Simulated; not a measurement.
The reference is SrHfO$_{3}$ in the cubic perovskite structure (space group Pm-3m, No. 221; a = 4.106 Å). Axes: x, y, z lie along the cube axes.

Now apply this change: a pure shear with ε_yz = ε_zy = -0.0048, atoms relaxed at fixed cell.

Levels (PAW): PBEsol (420 eV, no spin-orbit coupling); PBEsol+SOC (420 eV, with spin-orbit coupling).

The geometry is relaxed with PBEsol.

- PBEsol pressure: 0.0 kbar
- PBEsol lowest conduction level above the VBM at special points: Γ 3.68 eV; Z 4.29 eV; S 4.29 eV; T 6.17 eV
- PBEsol gap character: indirect, T → Γ

**Question.** How does going to PBEsol+SOC change the pressure, lowest conduction level above the VBM at special points and gap character?

**Answer.** The pressure goes from zero to -1.8 kbar; the lowest conduction level above the VBM at special points becomes Γ 3.61 eV; Z 4.28 eV; S 4.28 eV; T 6.14 eV (PBEsol: Γ 3.68 eV; Z 4.29 eV; S 4.29 eV; T 6.17 eV); the gap character remains indirect, T → Γ.

Single points use the geometry relaxed with PBEsol. The spin-orbit shifts are approximate. Spin-orbit coupling, missing from the scalar runs, can matter with Hf. The cells carry an imposed strain or load. Stability against distortions was not tested. Many cubic perovskites are stable only at high temperature; tilts and polar distortions were not tested. Labels are those of the standard path for the cell's own space group.
